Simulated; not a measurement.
System: O vacancy in Nb2O5 (C2/c) (charge state +2). Method: PBE, PAW (plane waves to 420 eV).

Cell of 112 host sites held at the relaxed PBE lattice; the Γ point alone; Fermi-Dirac width 0.01 eV, spin-restricted; finite-size errors left in. No zero-point or tunnelling terms. The charge state is imposed; whether it is stable for some Fermi level was not computed. Forms of the defect that were not tried may lie lower. The start lies 0.56 eV above the lowest site run (PBE).

Barriers: single points on a 2×2×2 k-point mesh shifted by half a step at the bands' geometries.

The step: a nearby O atom hops onto the vacant site; the atom moves 2.72 Å along (-0.09, 0.36, 0.26) of the unit cell; the moving atom starts with neighbours Nb at 1.99, Nb at 2.17, Nb at 2.25; O at 2.55, O at 2.57 Å and ends with Nb at 1.99, Nb at 2.17, Nb at 2.25; O at 2.55, O at 2.57 Å.

Q: Give the migration barrier of this step at the level PBE, PAW.

A: 0.55 eV, the same both ways. At the saddle the moving atom has neighbours 2 Nb at 1.90; 2 O at 2.41 Å. The saddle point's order was not checked, and it lies on a symmetry element of the cell, where a band can be held.
